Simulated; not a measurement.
# C49 TiSi2 (0 1 0) on germanium (0 0 1), P on 4 of 4 substrate sites at each interface (film strained to the substrate, started from cuts of the bulks and a machine-learned relaxation; slabs Ge40P8 and Ti20Si40, which can lie off the formulas)

A periodic stack without vacuum, C49 TiSi2 (0 1 0) on germanium (0 0 1), P on 4 of 4 substrate sites at each interface (film strained to the substrate, started from cuts of the bulks and a machine-learned relaxation; slabs Ge40P8 and Ti20Si40, which can lie off the formulas): substrate slab Ge40P8, film Ti20Si40, surface cells [[2, 0], [2, 2]] and [[-1, 2], [-2, -1]], film strained by +1.8 and +2.7 %, outermost planes Ge/Ge and Si/Si as cut, which need not be the usual terminations and can put a slab off its formula.

The start was prepared with a machine-learned potential, and the result is one local minimum, with the in-plane cell held and forces under 0.04 eV/Å; the film can end far from its bulk form.

These are PBE (plane waves to 420 eV, PAW) values and carry that method's errors. Scalar-relativistic, without spin–orbit coupling; the runs are not spin-polarised; PBE gaps are too small against experiment. Its k-point mesh 3×3×1, Fermi–Dirac width 0.05 eV.

The interface area is 66.4 Å² and the period is 30.61 Å. The heights between the nearest atoms of the two slabs at the two interfaces is 0.86 and 0.86 Å, the P–Si contacts across the interfaces within 1.22 times the sum of covalent radii is 12, mean 2.27 Å and the P–Ti contacts across the interfaces within 1.22 times the sum of covalent radii is 12, mean 2.61 Å. The Ge–Si contacts across the interfaces within 1.22 times the sum of covalent radii comes out as 2, mean 2.55 Å. The Ge–Ti contacts across the interfaces within 1.22 times the sum of covalent radii is 2, mean 3.08 Å.

```xyz
108
Lattice="8.1456 -0.0003 0.0733 -0.0002 8.1457 0.0541 2.9889 0.2040 30.6443" Properties=species:S:1:pos:R:3 pbc="T T T"
Ge     8.3639    -0.0378     2.4890
Ge     4.3619    -0.2453     2.0834
Ge     8.3721     3.8196     1.8592
Ge     4.3923     3.9299     2.4137
P      5.7051     4.7886     0.5619
P      2.4890     3.6012     1.1130
P      6.4804     0.0134     1.0795
P      1.6127     0.5159     0.5307
Ge     6.3044     1.8496     5.1653
Ge     2.2623     1.9040     5.0345
Ge     6.3985     5.9480     5.0782
Ge     2.1952     5.9350     5.0824
Ge     8.3202     2.0718     3.7423
Ge     4.3466     1.7558     3.6263
Ge     8.4161     5.8028     3.5361
Ge     4.2884     5.9964     3.7545
Ge     8.3557    -0.1832     7.9931
Ge     4.2660    -0.2094     7.9283
Ge     8.3478     3.8652     7.9925
Ge     4.2629     3.9329     7.9763
Ge     6.3033     3.9183     6.5520
Ge     2.2602     3.9006     6.5119
Ge     6.3497    -0.2089     6.5397
Ge     2.2239    -0.1594     6.4621
Ge     6.2573     1.8458    10.8426
Ge     2.2329     1.8382    10.7914
Ge     6.3218     5.8778    10.8584
Ge     2.1736     5.9201    10.8814
Ge     8.3271     1.8347     9.4461
Ge     4.2636     1.8586     9.3476
Ge     8.3533     5.9011     9.4329
Ge     4.2415     5.9181     9.4706
Ge     8.2329    -0.0227    13.6760
Ge     4.2569    -0.3449    13.6995
Ge     8.3239     3.6864    13.9164
Ge     4.2032     3.8986    13.6352
Ge     6.3297     3.8616    12.3419
Ge     2.1390     3.8428    12.2681
Ge     6.2523    -0.2336    12.2099
Ge     2.1910    -0.1698    12.2613
P      5.5681     2.6436    16.8325
P      2.3609     1.4670    16.2095
P      6.3520     6.0207    16.3145
P      1.4743     6.5205    16.7842
Ge     8.2520     1.6923    15.5842
Ge     4.2862     1.8121    14.9456
Ge     8.2623     5.9838    14.9372
Ge     4.2486     5.7825    15.2744
Ti     4.0840     7.4163    29.2708
Ti     7.2927     5.8961    29.2646
Ti    10.6196     4.2466    29.5167
Ti     5.6342     2.5787    29.4297
Ti     8.9374     0.9858    29.3153
Ti     6.5171     8.3318    25.3852
Ti     9.7909     6.6742    25.4155
Ti     4.8691     5.0476    25.3605
Ti     8.1508     3.4270    25.4059
Ti     3.2674     1.8017    25.3419
Si     4.0869     7.5104    24.8292
Si     7.3411     5.8730    24.8420
Si     2.4446     4.2347    24.7548
Si     5.7026     2.6265    24.7985
Si     8.9725     0.9859    24.8464
Si     6.5803     8.1953    30.3481
Si     9.7598     6.7478    30.1658
Si     4.9239     5.0856    30.0213
Si     8.0919     3.3836    29.7197
Si     3.1509     1.7619    29.7801
Si     4.8578     0.9457    27.3541
Si     8.1346     7.5080    27.4028
Si     3.2370     5.8211    27.3618
Si     6.4824     4.2415    27.3841
Si     9.7565     2.6074    27.3951
Si     5.6898     6.6783    27.3442
Si     8.9459     5.0484    27.4171
Si     4.0579     3.3923    27.3830
Si     7.2844     1.7952    27.3916
Si    10.5654     8.2857    27.4403
Ti     4.9194     1.0027    22.6013
Ti     8.1804     7.5230    22.6857
Ti     3.2843     5.9037    22.6572
Ti     6.5557     4.2505    22.6655
Ti     9.7797     2.6200    22.6732
Ti     5.7767     6.7595    18.7273
Ti     9.0654     5.0480    18.7887
Ti     4.1330     3.5256    18.7585
Ti     7.4629     1.8763    18.5463
Ti     2.4745     8.3541    18.5754
Si     4.9374     1.0170    18.2856
Si     8.1444     7.5448    18.2389
Si     3.4353     5.8398    17.6950
Si     6.6121     4.3881    17.9128
Si     9.9220     2.7246    18.0267
Si     5.7275     6.7018    23.2215
Si     8.9786     5.0777    23.2260
Si     4.0948     3.4370    23.1599
Si     7.3523     1.8051    23.2256
Si     2.4680     8.3384    23.2193
Si     4.0868     7.5432    20.6323
Si     7.3651     5.8898    20.6773
Si     2.4920     4.2795    20.6592
Si     5.7475     2.6515    20.6235
Si     9.0075     0.9945    20.6242
Si     6.5593     8.3528    20.6858
Si     9.8058     6.6931    20.6902
Si     4.9362     5.1134    20.6579
Si     8.1837     3.4240    20.6583
Si     3.2864     1.8434    20.6010
```
